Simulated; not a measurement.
The starting structures come from a database of crystals and need not be the phases stable at ambient conditions.

 Where the default PAW files enter, the runs use the earlier of the program's two default sets.

Input:

```
Ga2AsP
1.0
    3.93022     0.00000     0.00000
    1.96511     3.40367     0.00000
    1.96511     1.13456     6.41726
Ga P As
2 1 1
Cartesian
  5.89533   3.40367   0.04703
  3.93022   2.26911   3.16064
  3.93022   2.26911   0.80172
  1.96511   1.13456   4.01214
```

Space group of this cell: R3m. The cell is taken as given.

Calculation: r2SCAN (plane waves, PAW).

The current runs along the normal of the first two printed vectors; no spin-orbit coupling. Scaled by the factor s: both lengths across the current (ions clamped). Meshes 10×10×10 and 12×12 across the current in all rows.

```json
[
 {"s": "0.98", "mean pressure (GPa)": "3.6", "slowest mid-gap decay constant κ (1/Å)": "?"},
 {"s": "1.00", "mean pressure (GPa)": "0.0", "slowest mid-gap decay constant κ (1/Å)": "0.090"},
 {"s": "1.02", "mean pressure (GPa)": "-2.8", "slowest mid-gap decay constant κ (1/Å)": "0.077"}
]
```

Q: Take the slope of the slowest mid-gap decay constant κ against ln s from the two given rows, extrapolate to s = 0.98, and say what the run there gives.

A: Slope = (0.077 − 0.090) / ln 1.02 = -0.656 1/Å. The line gives 0.090 + (-0.656) × ln 0.98 = 0.103 1/Å. The run gives 0.099 1/Å, 0.004 1/Å under the line, 32 % of the predicted step.
